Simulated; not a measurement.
The parent structure is SiC (space group P6_3mc, No. 186; a = 3.078 Å, c = 10.076 Å).

Perturbation: full substitution Si → Pb, then cell and atoms are relaxed.

Levels (PAW, earlier PAW set): PBEsol (420 eV, no spin-orbit coupling); r2SCAN (500 eV, without spin-orbit coupling).

The geometry is relaxed with PBEsol.

| Property | Value |
|---|---|
| PBEsol pressure | 0.0 GPa |

### Question
How does going to r2SCAN change the pressure?

### Answer
The pressure goes from zero to 1.6 GPa.

Single points use the geometry relaxed with PBEsol. Their cutoffs differ, which shifts pressures a little. No phonon test of stability was made. As relaxed here, PbC is a hypothetical phase, not in the database extracts checked. All final runs are without spin polarisation.
